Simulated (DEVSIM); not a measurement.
System: abrupt In0.49Ga0.51P p-n junction, at 250 K.

| layer (left to right) | material | thickness (μm) | Nd (cm⁻³) | Na (cm⁻³) | τn (s) | τp (s) |
|---|---|---|---|---|---|---|
| 1 | In0.49Ga0.51P | 0.620 | - | 9.9e15 | 2e-9 | 6.8e-10 |
| 2 | In0.49Ga0.51P | 0.660 | 7.4e15 | - | 6.8e-10 | 6.8e-10 |

Left contact: ohmic. Right contact: ohmic. Voltage is applied to the left contact. Recombination: SRH at mid-gap, Auger. Mobility is μmin + (μ − μmin)/(1 + (N/Nref)^α).

Constants are typed, rounded textbook-type inputs, not results; the design itself was drawn at random and stands for no fabricated device. Values at 300 K; Nc and Nv go as T^1.5, mobilities as T to minus their exponent, the gap by Varshni's rule with the affinity fixed.

| parameter | In0.49Ga0.51P |
|---|---|
| gap (eV) | 1.89 |
| affinity (eV) | 4 |
| permittivity | 11.8 |
| Nc (cm⁻³) | 9e17 |
| Nv (cm⁻³) | 1.3e19 |
| μn (cm²/Vs) | 1500 |
| μp (cm²/Vs) | 80 |
| μn,min | 400 |
| μp,min | 15 |
| Nref,n | 2e16 |
| Nref,p | 1.5e17 |
| αn | 0.7 |
| αp | 0.8 |
| T exponent of μn | 1.66 |
| T exponent of μp | 2 |
| Cn (cm⁶/s) | 3e-30 |
| Cp (cm⁶/s) | 3e-30 |
| Varshni α (eV/K) | 0.0005 |
| Varshni β (K) | 250 |

DEVSIM, 1D drift-diffusion, Boltzmann statistics, complete ionisation; no tunnelling, impact ionisation, image-force lowering or self-heating.

**Question.** Tabulate band edges, carrier densities and field at zero bias.

**Answer.** Energies count from the Fermi level of the right contact; mesh points crowd at the junctions.

```tsv
x (μm)	Ec (eV)	Ev (eV)	n (cm⁻³)	p (cm⁻³)	field (V/cm)
0.000	1.760	-0.149	< 1e2	9.9e15	≈ 0
0.01488	1.760	-0.149	< 1e2	9.9e15	≈ 0
0.03824	1.760	-0.149	< 1e2	9.9e15	≈ 0
0.07492	1.760	-0.149	< 1e2	9.9e15	≈ 0
0.1583	1.760	-0.149	< 1e2	9.8e15	-56
0.2633	1.757	-0.152	< 1e2	8.5e15	-870
0.3973	1.691	-0.219	< 1e2	3.9e14	-12000
0.5098	1.458	-0.451	< 1e2	7.9e9	-29000
0.5593	1.295	-0.614	< 1e2	4100000	-37000
0.5908	1.172	-0.738	< 1e2	13000	-42000
0.6109	1.085	-0.824	< 1e2	240	-45000
0.6292	1.002	-0.907	< 1e2	< 1e2	-45000
0.6493	0.914	-0.995	< 1e2	< 1e2	-42000
0.6810	0.785	-1.124	100	< 1e2	-39000
0.7533	0.534	-1.375	1.2e7	< 1e2	-31000
0.8447	0.301	-1.608	5.9e11	< 1e2	-20000
0.9759	0.131	-1.779	1.6e15	< 1e2	-6100
1.096	0.100	-1.809	6.5e15	< 1e2	-600
1.191	0.098	-1.812	7.3e15	< 1e2	-71
1.233	0.098	-1.812	7.4e15	< 1e2	-30
1.260	0.098	-1.812	7.4e15	< 1e2	-20
1.280	0.098	-1.812	7.4e15	< 1e2	-18
```
